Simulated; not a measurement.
Defect migration in rock-salt NaCl: Na vacancy, charge state -1. The step: one Na atom jumps into the vacancy from a nearby Na site; the atom moves 3.85 Å along (0.00, -0.48, -0.48) of the unit cell; the moving atom starts with neighbours 2 Cl at 2.80, 2 Cl at 2.86, 2 Cl at 2.91 Å and ends with 2 Cl at 2.80, 2 Cl at 2.86, 2 Cl at 2.91 Å. DFT values are from the program (plane-wave PAW, 420 eV unless said) in a cell of 64 host sites, spin-restricted, static, with no finite-size correction. The charge state is imposed; whether it is stable for some Fermi level was not computed. Forms of the defect that were not tried may lie lower. For the PBE band: the saddle point's order was not checked, and it lies on a symmetry element of the cell, where a band can be held.

```tsv
Level	Forward barrier (eV)	Cost of the band or of the saddle's single point
CHGNet universal potential (has no charge state), its own band	0.54	-
PBE, the Γ point alone, band relaxed	0.62	very roughly 7 core-minutes
PBE, a 2×2×2 k-point mesh shifted by half a step, same geometries	0.62	very roughly 2.6 core-minutes
r2SCAN at 500 eV, the Γ point alone, same geometries	[?]	around 70 core-seconds (rough)
```

Problem. Complete the blanks.

Solution. 
- r2SCAN at 500 eV, the Γ point alone, same geometries, Forward barrier (eV): 0.65

The program is a code for electronic structure.
